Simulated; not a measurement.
Take Mg2Sn (space group Fm-3m, No. 225; a = 6.818 Å; relaxed with 0.1 eV smearing) as the base. Axes: x, y, z lie along the cube axes.

Computed with DFT with PBE, PAW potentials and a 420 eV plane-wave cutoff, no SOC.

Before the change:

The shortest interatomic distance comes out as 2.952 Å and the pressure comes out as 0.0 GPa.

The change: the cell is compressed by 1.50 % along z with no lateral relaxation; the atoms relax in the strained cell.

What happens to the shortest interatomic distance?

The shortest interatomic distance shrinks by 0.015 Å, from 2.952 Å to 2.937 Å.

How does this affect the energy relative to the base?

The energy goes up by 1.3 meV/atom.

How does this affect the pressure?

The pressure (mean of the normal stresses, compression positive) goes from zero to 0.6 GPa.

No phonon test of stability was made.
